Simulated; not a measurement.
# BePd (model structure, tetragonal P4/mmm, No. 123, close to cubic Pm-3m, 2 atoms in the cell): bulk modulus by level of theory

No measured value is used here.

| level (code) | value (GPa) | cell (Å³/atom) |
|---|---|---|
| LDA | 203 | 10.66 |
| PBE | 173 | 11.32 |
| PBEsol | [?] | 10.96 |

Fill in the missing entries.


- PBEsol, value (GPa): 188

LDA, PBE, PBEsol: the bulk modulus is −V dP/dV from two relaxed cells at ±2 % in volume. Each level is taken at its own relaxed cell, which is slightly tetragonal (PBEsol: a = 2.77 Å, c = 2.86 Å). The cell's shape was relaxed at each volume: under LDA and PBEsol the compressed cell became nearly cubic, under PBE it stayed tetragonal, so the three values don't follow quite the same change of shape. The program's density-functional and Hartree–Fock values are scalar-relativistic unless marked +SOC, with PAW data made under PBE.

A model structure was made by putting elements into a prototype or built by hand; it is no filed structure, need not be a known phase, and can be a saddle point held by its symmetry.
